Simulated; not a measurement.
diamond-type Si, (110) cell, strained to Si +1.0% (held in plane at the lattice of Si strained by +1 %): strain +1.03 and +0.95 % in plane, -0.44 % along the normal after relaxing.

```xyz
4
Lattice="3.9077 0.0000 0.0000 0.0000 5.5220 0.0000 0.0000 0.0000 3.8511" Properties=species:S:1:pos:R:3 pbc="T T T"
Si     0.0000     0.0048     0.0000
Si     1.9539     1.3757     0.0000
Si     1.9539     2.7658     1.9255
Si     0.0000     4.1367     1.9255
```

Values marked by level come from PBE (plane waves to 420 eV, PAW); r2SCAN (plane waves to 500 eV, PAW); PBE with spin-orbit coupling (plane waves to 420 eV, PAW); HSE06 (plane waves to 420 eV, PAW); HSE06 with spin-orbit coupling (plane waves to 420 eV, PAW). Geometries and values that name no level are of the first. Values not marked SOC have no spin–orbit coupling; PBE gaps are too small against experiment. Its k-point mesh 8×6×8, Fermi–Dirac width 0.01 eV. HSE06 ran on meshes of its own (5×4×5, 4×3×5); its edges and gaps are taken over the mesh and over extra points off it, mostly where PBE has its edges.

All levels ran on one geometry.

| level | mesh | gap (eV) | valence edge over the mean potential (eV) | conduction edge (eV) |
|---|---|---|---|---|
| PBE | 8×6×8 | 0.54 | 4.61 | 5.15 |
| r2SCAN | 8×6×8 | 0.72 | 4.54 | 5.26 |
| HSE06 | 5×4×5 | ___ | ___ | ___ |
| PBE+SOC | 8×6×8 | 0.54 | 4.61 | 5.15 |
| HSE06+SOC | 4×3×5 | ___ | ___ | ___ |

**Question.** Complete the blanks.

**Answer.** 
- HSE06, gap (eV): 1.10
- HSE06, valence edge over the mean potential (eV): 4.27
- HSE06, conduction edge (eV): 5.36
- HSE06+SOC, gap (eV): 1.09
- HSE06+SOC, valence edge over the mean potential (eV): 4.27
- HSE06+SOC, conduction edge (eV): 5.37
